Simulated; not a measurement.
## ZnSe: energy against strain

ZnSe (zinc blende, F-43m, 23.553 Å³/atom at rest, cube axes along x, y and z) under a strain ε along a cube axis (axis z), the other axes held. PBE in a plane-wave DFT program (PAW, default set), 420 eV, 10×10×10 Γ-centred mesh, Fermi-Dirac smearing 0.05 eV; ions are relaxed within the symmetry of each cell.

Here s stands for strain and y for E less E0.

```csv
strain (%),E less E0 (meV/atom)
-1.50,1.33
-1.00,0.59
-0.50,0.15
0.00,0.00
0.50,0.15
1.00,0.59
1.50,1.31
3.00,?
```

The 7 complete rows are fitted with a parabola, y against s. Least squares gives y = 0.003 - 0.0043·s + 0.5857·s². Residuals (row less fit): 0.003, -0.003, -0.002, -0.003, 0.003, 0.006, -0.004; standard error 0.005 (degrees of freedom: 4). Twice the quadratic coefficient over the volume, 2 × 0.5857 meV × 10⁴ × 0.1602 / 23.553 Å³, is the elastic constant C11 = 80 ± 0.3 GPa.

Q: Predict the withheld y at s = 3.00 from the fit, and compare with the calculation.

A: y = 0.003 - 0.0043 × 3.0 + 0.5857 × 3.0² = 5.261 meV/atom. The calculation gives 5.16 meV/atom, 0.101 meV/atom below the prediction (2.0 % of the range of y in the table). The row lies outside the fitted rows, so this is an extrapolation. The fitted rows scatter only by rounding.

One order more, fitted to all 13 runs of the series, follows each within 0.01, so the miss is the next term of a smooth law. Rows are the converged runs of the series near zero and its far end; series whose fitted rows scatter by over a few per cent of the range, as at a crossing or softening among them, aren't shown in this form. Most that stay on the fit to the last digits aren't either.
